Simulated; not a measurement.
A 95-atom cell of Ge on the Si site + O vacancy in alpha cristobalite, charge 0, off equilibrium (a step of a relaxation). Calculation: PBE, PAW (plane waves to 420 eV). 2×2×2 shifted k-points, no spin polarisation. The relaxation began from host sites, with small random moves.

```
95
Lattice="10.166 0.000 0.000 0.000 10.166 0.000 0.000 0.000 14.198" Properties=species:S:1:pos:R:3 pbc="T T T"
Ge     1.096     3.687     1.541
Si     1.442     1.539     0.097
Si     3.575     3.549     3.559
Si     4.065     1.023     5.344
O      0.494     1.219     5.858
O      1.207     0.420     1.244
O      2.046     3.617     3.039
O      3.041     1.313     6.576
O      3.815     2.039     4.107
O      3.835     4.595     4.777
O      4.597     3.851     2.324
Si     1.044     4.048     8.861
Si     1.509     1.500     7.091
Si     3.583     3.615    10.635
Si     3.974     1.110    12.463
O      0.423     1.389    13.041
O      1.238     0.489     8.335
O      1.323     3.023     7.632
O      2.056     3.801    10.109
O      2.958     1.442    13.699
O      3.733     2.101    11.199
O      3.882     4.640    11.857
O      4.599     3.859     9.390
Si     1.046     9.061     1.800
Si     1.507     6.511    -0.045
Si     3.594     8.658     3.567
Si     4.027     6.112     5.324
O      0.468     6.312     5.851
O      1.247     5.356     1.066
O      1.315     8.001     0.598
O      2.065     8.832     3.042
O      3.007     6.399     6.553
O      3.773     7.132     4.084
O      3.870     9.664     4.815
O      4.602     8.940     2.324
Si     1.060     9.134     8.871
Si     1.482     6.588     7.086
Si     3.591     8.726    10.677
Si     4.072     6.159    12.404
O      0.492     6.335    12.901
O      1.219     5.572     8.327
O      1.313     8.109     7.636
O      2.074     8.871    10.112
O      3.034     6.397    13.626
O      3.796     7.200    11.196
O      3.804     9.745    11.930
O      4.626     8.986     9.450
Si     6.117     4.048     1.800
Si     6.533     1.516     0.023
Si     8.680     3.543     3.492
Si     9.131     1.034     5.331
O      5.589     1.200     5.880
O      6.293     0.488     1.256
O      6.380     3.041     0.549
O      7.133     3.760     3.030
O      8.133     1.306     6.586
O      8.828     2.029     4.090
O      8.988     4.585     4.714
O      9.607     3.688     2.172
Si     6.124     4.036     8.860
Si     6.607     1.488     7.107
Si     8.662     3.624    10.632
Si     9.088     1.109    12.442
O      5.503     1.259    12.992
O      6.335     0.480     8.350
O      6.415     3.016     7.631
O      7.135     3.784    10.106
O      8.046     1.342    13.657
O      8.835     2.108    11.189
O      8.926     4.645    11.868
O      9.685     3.875     9.400
Si     6.128     9.128     1.794
Si     6.591     6.590     0.018
Si     8.667     8.664     3.568
Si     9.120     6.098     5.296
O      5.547     6.303     5.866
O      6.309     5.569     1.247
O      6.406     8.113     0.551
O      7.143     8.857     3.031
O      8.094     6.361     6.535
O      8.837     7.132     4.077
O      8.948     9.666     4.815
O      9.684     8.914     2.332
Si     6.146     9.129     8.890
Si     6.580     6.574     7.092
Si     8.691     8.724    10.661
Si     9.112     6.164    12.412
O      5.588     6.325    12.961
O      6.306     5.557     8.327
O      6.407     8.093     7.660
O      7.166     8.889    10.135
O      8.118     6.420    13.671
O      8.850     7.197    11.192
O      8.983     9.746    11.899
O      9.703     8.977     9.418
```

Question: Which atoms (counted from 1) feel the largest forces, and how much energy is released by the end of this relaxation?

Answer: 
```
atom     Fx     Fy     Fz  size (eV/Å)
----  -----  -----  -----  -----------
Ge1    0.14  -1.46  -0.37         1.52
O29    0.16   0.98  -0.37         1.06
Si2    0.04   0.55   0.31         0.64
O59   -0.46   0.00   0.14         0.48
Si15   0.31  -0.13  -0.30         0.45
Si25  -0.10  -0.13   0.37         0.40
```
Relaxation lowers the energy by 0.21 eV.
